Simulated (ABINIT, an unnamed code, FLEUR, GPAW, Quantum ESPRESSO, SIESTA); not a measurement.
SrP2Os2 (I4/mmm, 5 atoms in the cell) computed with different codes at matched settings

Self-consistent single point.

```
CELL_PARAMETERS angstrom
     -2.02943     2.02943     5.69928
      2.02943    -2.02943     5.69928
      2.02943     2.02943    -5.69928
ATOMIC_POSITIONS crystal
  Sr 0.00000 0.00000 0.00000
  P  0.34985 0.34985 0.00000
  P  0.65015 0.65015 0.00000
  Os 0.75000 0.25000 0.50000
  Os 0.25000 0.75000 0.50000
```

Shared settings, as the unnamed code writes them: kpoints.mp_grid.grid = 4 4 4; scf.occupations.method = fermi_dirac; scf.occupations.width = 0.1 eV. Potentials and cutoffs stand in the table.

```
code                                                                                                                                      model  pressure (GPa)  largest force (eV/Å)           cutoff
----------------  -----------------------------------------------------------------------------------------------------------------------------  --------------  --------------------  ---------------
Quantum ESPRESSO                                                          PBEsol, PseudoDojo standard norm-conserving (PBESOL) pseudopotentials           -2.28                 0.242            75 Ry
ABINIT                                                           PBEsol, norm-conserving pseudopotentials (PseudoDojo nc-sr-04 PBEsol standard)           -2.28                 0.242            37 Ha
SIESTA            GGA PBEsol, numerical atomic orbitals DZP, PseudoDojo PBEsol standard norm-conserving potentials (rewritten from UPF to PSML)            1.33                 0.759      grid 300 Ry
unnamed                                                                                                         PBEsol, PAW files made with PBE           -2.23                 0.248           420 eV
GPAW                                                                                      PBEsol, GPAW PAW datasets PBEsol (made by gpaw-setup)           -2.28                 0.248           550 eV
FLEUR                                                                           PBEsol, all-electron FLAPW (FLEUR), scalar-relativistic valence               –                 0.296  Kmax 4.1 1/bohr
```

A dash marks a value that a program does not give, or that is left out as unsure.

On the unnamed code's run: spin-orbit coupling is off. Spin polarisation is off.

The spread over the programs that give each value: pressure within 3.61 GPa; largest force within 0.517 eV/Å.

SIESTA uses small atom-centred bases, whose incompleteness enters pressures, forces and empty levels differently from a plane-wave cutoff. FLEUR treats all electrons, but the usual bases taken here (sphere radii, linearisation, local orbitals, empty states) were not tested for convergence, so the values are no reference for the others. The unnamed code's pressure is given at a fixed set of plane waves, as the other plane-wave codes print theirs; with its correction for the finite basis it is -2.19 GPa. In the pressure, SIESTA (by 3.61) lies more than 1 GPa from the median of the plane-wave programs. In the largest force, the plane-wave programs agree (0.242 to 0.248 eV/Å), while FLEUR (0.296 eV/Å) and above all SIESTA (0.759 eV/Å) lie higher.

On the base mesh (7 7 7) the same programs gave: the unnamed code pressure -2.34 GPa; Quantum ESPRESSO pressure -2.39 GPa; ABINIT pressure -2.39 GPa; GPAW pressure -2.38 GPa; SIESTA pressure 1.19 GPa.

The starting cell comes from a database of computed structures (which also holds hypothetical and non-ambient phases and stackings), without a prior relaxation at this level.

Left out of this page: CP2K (on another mesh).

Keys are those of the unnamed code.
